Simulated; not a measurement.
# Evanescent states of AgI (P6_3mc, wurtzite, 4 atoms a cell, 35.5 Å³ an atom) along the normal of (111)

The numbers are results of r2SCAN (plane waves, PAW), not measurements.

The gap is the functional's own. No spin-orbit coupling. Mid-gap values are interpolated on the energy grid.

Energies count from the valence-band top; κ is the least over a 4×4 mesh across the current.

```tsv
E (eV)	κ (1/Å)	where
0.05	0.055	Γ
0.15	0.091	Γ
0.25	0.113	Γ
0.35	0.129	Γ
0.45	0.141	Γ
0.55	0.149	Γ
0.65	0.155	Γ
0.75	0.159	Γ
0.85	0.161	Γ
0.95	0.161	Γ
1.05	0.159	Γ
1.15	0.156	Γ
1.25	0.150	Γ
1.35	0.142	Γ
1.45	0.132	Γ
1.55	0.119	Γ
1.65	0.101	Γ
1.75	0.076	Γ
1.85	0.029	Γ
```

Question: How thick must the barrier be to attenuate the transmission by 10^8 when the electrodes' Fermi level lies at 1.65 eV, and what attenuation does that film give at 1.75 eV?

Answer: d = 8 ln 10 / (2 × 0.101) = 91.2 Å. At 1.75 eV it gives 8 × 0.076/0.101 = 6.0 decades.
